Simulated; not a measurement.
Input and output of a self-consistent single point for TiCdO3 (R-3, 10 atoms in the cell) (unnamed code).

Method: LDA (PW92) with spin-orbit coupling, default PAW files made with PBE (plane waves; the unnamed code).

```
TiCdO3
1.0
    2.62995     1.51840     4.96848
   -2.62995     1.51840     4.96848
    0.00000    -3.03680     4.96848
Ti Cd O
2 2 6
Direct
  0.84995   0.84995   0.84995
  0.15005   0.15005   0.15005
  0.63682   0.63682   0.63682
  0.36318   0.36318   0.36318
  0.80451   0.43770   0.03581
  0.19549   0.56230   0.96419
  0.03581   0.80451   0.43770
  0.96419   0.19549   0.56230
  0.43770   0.03581   0.80451
  0.56230   0.96419   0.19549
```

Reference input (self-consistent single point, DFT, PBEsol, plane waves, default PAW files made with PBE): basis.ecutwfc = 420 eV; kpoints.mp_grid.grid = 4 4 4; hamiltonian.xc = pbesol; hamiltonian.pseudopotentials = {kind: paw} (the program's default PAW files); scf.occupations.method = fixed. This run's input differs from it in these lines:

Unnamed-code input:
```diff
@@ -21,4 +21,7 @@
 hamiltonian:
-  xc: pbesol
+  xc: lda
   pseudopotentials: { kind: paw }
+magnetization:
+  noncollinear: true
+  spin_orbit: true
 scf:
```

Output, abridged:

```
SCF iter   1: F=—  HF=-24483.554073 eV  |F-HF|=—  |Δ(HF+E_count)|=         —  Δρ=8.18e-2  dr2=5.92e0  dr2_m=0.00e0 (ungated)  ethr=3.10e-3  |M|=0.00e0 ∫|m|=0.00e0 μB  |m|>n=0.0e0 m-floor=0.0e0 τ_xc=0.0e0  β_m=0.30  ⟨swp⟩=4.1  Hψ=3430  notcnv=0  defer=196
all-band conjugate gradients solve this SCF's bands
preconditioner: auto → Resta (q_TF=auto, 2.650 Å⁻¹)
spin=Noncollinear: Resta preconditioning applied to the charge; magnetization (m_x, m_y, m_z) channels mix plain (no charge-response kernel on spin).
   [... lines left out ...]
SCF iter   8: F=—  HF=-24481.524040 eV  |F-HF|=—  |Δ(HF+E_count)|=   4.21e-5  Δρ=3.60e-5  dr2=1.82e-6  dr2_m=0.00e0 (ungated)  ethr=3.55e-8  |M|=0.00e0 ∫|m|=0.00e0 μB  |m|>n=0.0e0 m-floor=0.0e0 τ_xc=0.0e0  β_m=0.97  ⟨swp⟩=2.0  Hψ=1103  notcnv=0  defer=192
SCF iter   9: F=-24481.524041 eV  HF=-24481.524041 eV  |F-HF|=2.50e-8  |Δ(HF+E_count)|=   2.51e-7  Δρ=8.55e-6  dr2=9.53e-8  dr2_m=0.00e0 (ungated)  ethr=1.00e-10  |M|=0.00e0 ∫|m|=0.00e0 μB  |m|>n=0.0e0 m-floor=0.0e0 τ_xc=0.0e0  ⟨swp⟩=9.8  Hψ=4514  notcnv=0
SCF 1 converged in 9 iterations: F = -24481.524041 eV  dr2 = 9.53e-8
Magnetization: |M| = 0.0000 μB,  M = (+0.0000, +0.0000, +0.0000) μB
Absolute magnetization: 0.0000 μB (∫|m|)
  site 0: m = (+0.0000, +0.0000, +0.0000) μB, |m| = 0.0000 μB  (R = 0.78 Å)
  site 1: m = (+0.0000, +0.0000, +0.0000) μB, |m| = 0.0000 μB  (R = 0.78 Å)
  site 2: m = (+0.0000, +0.0000, +0.0000) μB, |m| = 0.0000 μB  (R = 0.92 Å)
  site 3: m = (+0.0000, +0.0000, +0.0000) μB, |m| = 0.0000 μB  (R = 0.92 Å)
  site 4: m = (+0.0000, +0.0000, +0.0000) μB, |m| = 0.0000 μB  (R = 0.78 Å)
  site 5: m = (+0.0000, +0.0000, +0.0000) μB, |m| = 0.0000 μB  (R = 0.78 Å)
  site 6: m = (+0.0000, +0.0000, +0.0000) μB, |m| = 0.0000 μB  (R = 0.78 Å)
  site 7: m = (+0.0000, +0.0000, +0.0000) μB, |m| = 0.0000 μB  (R = 0.78 Å)
   [... lines left out ...]
Free energy (F): -24481.524041 eV
Fermi energy:    9.141966 eV
   [... lines left out ...]
  atom  10  O      0.05759609     0.01886748    -0.12737266
--- Stress (GPa, compression-positive) ---
       -9.066473       0.000001       0.000000
       -0.000001      -9.066473      -0.000000
       -0.000000      -0.000000      -8.005314
  P = ⅓ Tr σ = -8.7128 GPa (-87.128 kbar)
  The stress holds the Pulay correction. Without it, at fixed plane waves, as pw.x and ABINIT print it: P = -9.5472 GPa
```

The run converged in 9 iterations. Against the reference run the pressure goes from -3.06 to -8.71 GPa, the largest force goes from 0.085 to 0.141 eV/Å and the gap on the mesh goes from 2.997 to 2.947 eV.

The starting cell comes from a database of computed structures (which also holds hypothetical and non-ambient phases and stackings), without a prior relaxation at this level. With a pressure of about -9 GPa the cell is away from its equilibrium volume at this level. The unnamed code's pressure includes its estimate of the finite-basis (Pulay) stress. Without the estimate this run gives -9.55 GPa.

Cost on one core of a shared machine: roughly 30 s.
